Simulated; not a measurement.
Start from ZnO in the wurtzite structure (space group P6_3mc, No. 186; a = 3.280 Å, c = 5.294 Å).

The other end (x = 1) is ZnS in the wurtzite structure (space group P6_3mc, No. 186): 20.19 Å³/atom, gap 2.07 eV.

Computed with an electronic-structure code, PBE, PAW, cutoff 420 eV, no spin-orbit coupling, earlier PAW set.

For the base:

The volume per atom is 12.33 Å³, the band gap is 0.74 eV and the gap character comes out as direct at Γ.

The change: S replaces 33.3 % of the O, ordered in a cell of 12 atoms (starting symmetry R3) and fully relaxed.

Tabulated Pauling electronegativity and covalent radius: O 3.44, 0.66 Å; S 2.58, 1.05 Å.

Starting cell:

```xyz
12
Lattice="-5.2460 -3.0288 0.0000 -5.2460 3.0288 0.0000 -3.4974 0.0000 -5.6451" Properties=species:S:1:pos:R:3 pbc="T T T"
Zn    -6.9947    -2.0192    -5.6330
Zn    -8.7434     1.0096    -5.6330
Zn    -5.2460     1.0096    -5.6330
Zn    -8.7434    -1.0096    -2.8104
Zn    -5.2460    -1.0096    -2.8104
Zn    -6.9947     2.0192    -2.8104
O     -6.9947    -2.0192    -2.1278
O     -8.7434     1.0096    -2.1278
O     -5.2460     1.0096    -2.1278
S     -8.7434    -1.0096    -4.9504
S     -5.2460    -1.0096    -4.9504
O     -6.9947     2.0192    -4.9504
```

Task: Predict the new mean first-shell distances, volume per atom, band gap, mixing energy and gap character.

Result: The mean first-shell distances amounts to O–Zn 2.051 Å (shortest bond in the end compound 1.999 Å), S–Zn 2.287 Å (shortest bond in the end compound 2.357 Å); the volume per atom goes up by 2.33 Å³ to 14.66 Å³; the band gap drops by 0.10 eV (0.74 eV → 0.64 eV); the mixing energy amounts to +95 meV/atom; the gap character (in this cell's own zone, which can be folded) is still direct at Γ.

Each cell is one ordered arrangement of few atoms, which overstates ordering effects compared with a random alloy. Whether these cells are dynamically stable was not tested. Labels are those of the standard path for the cell's own space group.
